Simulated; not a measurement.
Starting structure for Cl on the 1x1 (0001) surface of hexagonal WC (cut with top plane W), one in a 1x1 cell, started at the site 'bridge W-W (span 2.9 Å)'.

```
CELL_PARAMETERS angstrom
      2.92206     0.00000     0.00000
     -1.46103     2.53057     0.00000
      0.00000     0.00000    28.00000
ATOMIC_POSITIONS crystal
  W  0.00000 0.00000 0.34912
  C  0.66667 0.33333 0.39763
  W  0.00000 0.00000 0.44911
  C  0.66667 0.33333 0.50000
  W  0.00000 0.00000 0.55089
  C  0.66667 0.33333 0.60237
  W  0.00000 0.00000 0.65088
  Cl 0.00000 0.50000 0.73231
```

These are PBE (plane waves to 420 eV, PAW) values and carry that method's errors.

Model: 8-atom slab, 8.4 Å thick at the start under the adsorbate (thin: gaps and levels are the slab's own), 12x12x1 mesh, Fermi-Dirac 0.1 eV, dipole correction, 3 atoms held, the rest relaxed; held to the start's symmetry, so lower structures may exist; no spin, no spin-orbit, no U, no dispersion correction. Held atoms (counted from 1): 1, 2, 3.

Task: Which atoms move most when this structure relaxes, how far, and what energy is gained?

Result: the energy falls by 0.55 eV. At the end it is bonded to 3 W. In PBE it is, or lies within 0.03 eV of, the lowest of the starts that converged. Moves over a fifth of the largest (Å, atoms counted from 1):

| atom | Δx | Δy | Δz |
|---|---|---|---|
| Cl8 | 0.73 | 0.42 | -0.35 |

Path of the relaxation:

```tsv
step	E − E_final (eV)	largest force component (eV/Å)
1	0.549	2.036
2	0.263	0.864
3	0.234	0.194
4	0.200	0.276
6	0.038	0.294
7	0.017	0.274
8	0.000	0.069
9	0.000	0.003
```
